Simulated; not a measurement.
# Response to strain in Ru

Start from Ru in the hcp (Mg type) structure (space group P6_3/mmc, No. 194; a = 2.676 Å, c = 4.224 Å; relaxed with 0.1 eV smearing). Axes: x lies along a and z along c of the hexagonal cell.

Strains are applied to the cell and any free atomic positions relax.

Method: LDA/PAW, spin-orbit coupling left out.

Candidates:
(a) uniaxial strain ε_zz = −1.50 %
(b) uniaxial strain ε_zz = +1.00 %
(c) uniaxial strain ε_zz = −2.50 %
(d) uniaxial strain ε_zz = −3.00 %

Notes on the quantities. energy relative to the base: free energy F.

### Question
Order them by energy relative to the base, highest first.

### Answer
(d) uniaxial strain ε_zz = −3.00 % (+29 meV/atom), (c) uniaxial strain ε_zz = −2.50 % (+20 meV/atom), (a) uniaxial strain ε_zz = −1.50 % (+7.1 meV/atom), (b) uniaxial strain ε_zz = +1.00 % (+2.9 meV/atom)

Stability against distortions was not tested. The final runs are not spin-polarised.
